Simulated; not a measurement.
How far to go with zone-centre phonons against the mesh: Nb2C (P-3m1, 3 atoms in the cell)

```
Nb2C
1.0
    3.13263     0.00000     0.00000
   -1.56631     2.71293     0.00000
    0.00000     0.00000     4.97063
Nb C
2 1
Direct
  0.66667   0.33333   0.74865
  0.33333   0.66667   0.25135
  0.00000   0.00000   0.00000
```

Method of the run: LDA (PW92), default PAW files made with PBE (plane waves).

Base settings: basis.ecutwfc = 420 eV; kpoints.mp_grid.grid = 12 12 7; hamiltonian.xc = lda; hamiltonian.pseudopotentials = {kind: paw} (the program's default PAW files); scf.occupations.method = gaussian; scf.occupations.width = 0.1 eV.

In this ladder: phonons.method = dfpt.

Frequencies are those of the unrelaxed cell, without the LO-TO term of polar crystals.

Only quantities that move along the ladder and can be compared are tabulated.

Core times come from one kind of shared machine, to one figure; runs under 30 s give none.

The starting cell comes from a database of computed structures (which also holds hypothetical and non-ambient phases and stackings), without a prior relaxation at this level. Its lattice was rescaled by up to half a per cent. Spin polarisation is off. In the base run, with a pressure of about -9 GPa the cell is away from its equilibrium volume at this level.

Steps (kpoints.mp_grid.grid): 3 3 2; 4 4 2; 5 5 3; 6 6 4; 8 8 4; 9 9 5; 14 14 8; 18 18 10; 22 22 12; 27 27 15.

Question: What is the coarsest kpoints.mp_grid.grid that holds the lowest optical frequency within 5 cm⁻¹ of the last step, with all finer ones?

Answer: 8 8 4; the step before is off by 9.3 cm⁻¹.

Question: What is the coarsest kpoints.mp_grid.grid that holds the highest zone-centre frequency within 1 cm⁻¹ of the last step, with all finer ones?

Answer: 14 14 8, at about 0.07 of the last step's time; the step before is off by 1.8 cm⁻¹.

| kpoints.mp_grid.grid | highest zone-centre frequency (cm⁻¹) | lowest optical frequency (cm⁻¹) | core time / last (rough) |
|---|---|---|---|
| 3 3 2 | 626.7 | 132.2 | – |
| 4 4 2 | 623.7 | 138.3 | – |
| 5 5 3 | 605.2 | 157.4 | – |
| 6 6 4 | 599.1 | 154.1 | – |
| 8 8 4 | 600.8 | 148.6 | – |
| 9 9 5 | 599.9 | 142.4 | – |
| 14 14 8 | 601.8 | 146.2 | 0.07 |
| 18 18 10 | 601.8 | 143.5 | 0.3 |
| 22 22 12 | 601.7 | 144.7 | 0.5 |
| 27 27 15 | 601.7 | 144.8 | 1 |

Keys are those of the program.
